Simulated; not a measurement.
**KCrO$_{2}$ (space group R-3m, No. 166; ferromagnetic)**

```xyz
4
Lattice="1.5338 0.8855 5.8788 -1.5338 0.8855 5.8788 0.0000 -1.7711 5.8788" Properties=species:S:1:pos:R:3 pbc="T T T"
K      0.0000     0.0000     0.0000
Cr     0.0000     0.0000     8.8181
O      0.0000     0.0000    13.6911
O      0.0000     0.0000     3.9452
```

Calculations: PBEsol+U (U_eff on d states: Cr 3.70 eV)/PAW, no spin-orbit coupling. Settings: 12×12×12 k-points, 0.05 eV Fermi–Dirac smearing.

```yaml
volume_per_atom: 11.98 Å³
density: 4.27 g/cm³
band_gap: 2.78 eV, indirect, k = (1/3, 1/3, -1/2) in the run's primitive reciprocal basis → k = (1/4, 1/4, -1/2) in the run's primitive reciprocal basis
Electron mass (principal values): 0.67, 1.3, 1.5 mₑ
magnetic_state: ferromagnetic
total_energy: -1496.741 eV/atom (σ→0; compares only within this code and set-up)
```

Other magnetic orders, which the real material may have, were not ruled out. Effective masses come from finite differences of ±0.01 Å⁻¹. Whether these cells are dynamically stable was not tested. The U values are a database's picks, fitted on other projectors than the ortho-atomic ones used here.
